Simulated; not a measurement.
Consider the energy of bcc Cr run without spin over that of bcc Cr with a spin-density wave. The value is E(A) − E(B), in meV per atom.

A: Cr (bcc, Im-3m), 1 atom in the cell; spin state with PBE: run without spin, k-point mesh 30×30×30 on the run's own vectors.
Cr has the cubic space group Im-3m (No. 229), the bcc (W type) structure, Pearson symbol cI2. Cell: a = b = c = 2.8484 Å, α = β = γ = 90.00°. Cr on 2a is surrounded by 8 Cr at 2.467 Å and 6 Cr at 2.848 Å. (Neighbours: up to the widest gap in distance over summed covalent radii, below 1.35, at either atom.)
(The calculation used a cell of 1 atom; values per cell refer to that cell.)

B: Cr (I4/mmm), 21 atoms in the cell; spin state with PBE: moments up on 9 and down on 10 atoms, net moment 0.0 μB a cell, k-point mesh 16×16×16 on the run's own vectors.
```xyz
21
Lattice="0.0000 -2.8576 0.0000 2.8576 0.0000 0.0000 -1.4288 1.4288 30.0048" Properties=species:S:1:pos:R:3 pbc="T T T"
Cr     0.0000     0.0000     0.0000
Cr     1.4288    -1.4288     1.4325
Cr     0.0000     0.0000     2.8648
Cr     1.4288    -1.4288     4.2968
Cr     0.0000     0.0000     5.7284
Cr     1.4288    -1.4288     7.1593
Cr     0.0000     0.0000     8.5891
Cr     1.4288    -1.4288    10.0175
Cr     0.0000     0.0000    11.4440
Cr     1.4288    -1.4288    12.8686
Cr     0.0000     0.0000    14.2914
Cr     1.4288    -1.4288    15.7134
Cr     0.0000     0.0000    17.1362
Cr     1.4288    -1.4288    18.5608
Cr     0.0000     0.0000    19.9873
Cr     1.4288    -1.4288    21.4157
Cr     0.0000     0.0000    22.8456
Cr     1.4288    -1.4288    24.2764
Cr     0.0000     0.0000    25.7080
Cr     1.4288    -1.4288    27.1400
Cr     0.0000     0.0000    28.5723
```
Directions of the spins with PBE, in the order of the atoms (0 for none): + - + - + - + - + - 0 0 - + - + - + - + -.

Computed with an electronic-structure code (plane waves, PAW), its PAW set soft_1, cutoff 500 eV with r2SCAN and 420 eV with PBE. The structures are at rest with PBE; other levels are single points on them. Neutral cells; Fermi-Dirac smearing of at most 0.10 eV in the solids, energies taken to zero width. The lattices are those relaxed with PBE, so at other levels the solids can be strained. Larger cells are relaxed from a start prepared with the learned potential CHGNet, on a coarser mesh till forces fall under 0.03 eV/Å, which some starts already meet. A dispersion term (D3(BJ), or D4 for r2SCAN) was computed beside these levels and is taken off wherever the name lacks it. Space groups of crystals are read within 0.01 Å. Nuclei at rest; no vibrational terms. Cells are local rest points, mostly with their start's symmetry. No search over spin orders was made beyond those shown. The state moves with the level: B has a net moment of 0.6 μB with r2SCAN and 0.0 μB with PBE. The spin orders are those of the cells' starts and needn't be alike or lowest, and B is A's bcc lattice, hardly distorted, with a spin-density wave along its long axis. So nearly all of the difference is magnetic, not one between two crystal structures.

Problem. What value does r2SCAN give?

Solution. 170 meV/atom for A less B, so the cell with the spin-density wave (B) lies lower. The gain comes from magnetism, which r2SCAN makes much stronger than PBE does: the moment on the first atom is 2.0 μB with r2SCAN and 0.9 μB with PBE.

The program is a quantum-chemistry and plane-wave code.
